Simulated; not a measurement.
Se: pressure series

Start from Se (space group P3_121, No. 152; a = 4.5294 Å, c = 5.0424 Å; made of chains).

Cell and atoms are relaxed at each pressure.

Method: PBE (plane waves to 420 eV, PAW, no spin-orbit coupling), earlier PAW set.

Computed cases, in order: 0 GPa (base); pressure 0.9 GPa; pressure 2.1 GPa; pressure 4.5 GPa; pressure 15 GPa; pressure 22.5 GPa; pressure 30 GPa.

Problem. Between which two neighbouring cases does the band gap open or close?

Solution. Between pressure 4.5 GPa (0.29 eV) and pressure 15 GPa (zero). The whole series: 0 GPa (base): 1.04 eV; pressure 0.9 GPa: 0.74 eV; pressure 2.1 GPa: 0.54 eV; pressure 4.5 GPa: 0.29 eV; pressure 15 GPa: zero; pressure 22.5 GPa: zero; pressure 30 GPa: zero.

A case with no gap was solved on a k-mesh chosen for an insulator, which is coarse for it. From pressure 4.5 GPa on, the axis ratio c/a lies over 15 % above the base's, so the cell there is far from its starting form. Load acts through the strain it causes; cell and atoms are relaxed under it. No phonon test of stability was made. Competing high-pressure phases were not computed. No dispersion term is included, though the crystal is made of layers, chains or molecules, so its spacings can come out too wide. A zero or small gap of Se under pressure 4.5 GPa, Se under pressure 15 GPa and Se under pressure 22.5 GPa can be the functional's error rather than a property of the material.

The program is a quantum-chemistry and plane-wave code.
